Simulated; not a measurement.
## A computed series for NaCl: response to strain

Start from NaCl in the rock salt structure (space group Fm-3m, No. 225; a = 5.696 Å). Axes: x, y, z lie along the cube axes.

Strains are applied to the cell and any free atomic positions relax; under biaxial strain the out-of-plane vector relaxes too.

All numbers come from PBE, no SOC.

Candidates:
(a) biaxial strain −2.50 %, plane normal [001], relaxed out of plane
(b) biaxial strain −0.50 %, plane normal [001], relaxed out of plane
(c) biaxial strain +1.50 %, plane normal [001], relaxed out of plane
(d) biaxial strain −1.00 %, plane normal [001], relaxed out of plane
(e) biaxial strain +2.50 %, plane normal [001], relaxed out of plane

Q: Order them by out-of-plane strain, highest first.

A: (a) biaxial strain −2.50 %, plane normal [001], relaxed out of plane (+1.34 %), (d) biaxial strain −1.00 %, plane normal [001], relaxed out of plane (+0.51 %), (b) biaxial strain −0.50 %, plane normal [001], relaxed out of plane (+0.25 %), (c) biaxial strain +1.50 %, plane normal [001], relaxed out of plane (-0.74 %), (e) biaxial strain +2.50 %, plane normal [001], relaxed out of plane (-1.18 %)

Whether these cells are dynamically stable was not tested.
